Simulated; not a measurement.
Pressure series in LaAs

The parent structure is LaAs in the rock salt structure (space group Fm-3m, No. 225; a = 6.194 Å; a model cell).

Cell and atoms are relaxed at each pressure.

All numbers come from PBE/PAW, no SOC.

Notes on the quantities. enthalpy: H = E + PV relative to the base's energy.

```
case                   enthalpy  lattice parameter a
----------------  -------------  -------------------
base                          –              6.194 Å
pressure −2 GPa   -0.38 eV/atom              6.263 Å
pressure −1 GPa   -0.19 eV/atom              6.228 Å
pressure 1.8 GPa  +0.33 eV/atom              6.140 Å
pressure 4.2 GPa  +0.76 eV/atom              6.077 Å
pressure 9 GPa    +1.57 eV/atom              5.970 Å
pressure 18 GPa   +3.01 eV/atom                  [?]
pressure 30 GPa   +4.78 eV/atom              5.663 Å
pressure 45 GPa   +6.82 eV/atom                  [?]
pressure 60 GPa   +8.72 eV/atom              5.400 Å
```

Question: Complete the table.

Answer: 
- pressure 18 GPa, lattice parameter a: 5.816 Å
- pressure 45 GPa, lattice parameter a: 5.517 Å

Load acts through the strain it causes; cell and atoms are relaxed under it. Stability against distortions was not tested. Competing high-pressure phases were not computed. The final runs are not spin-polarised.
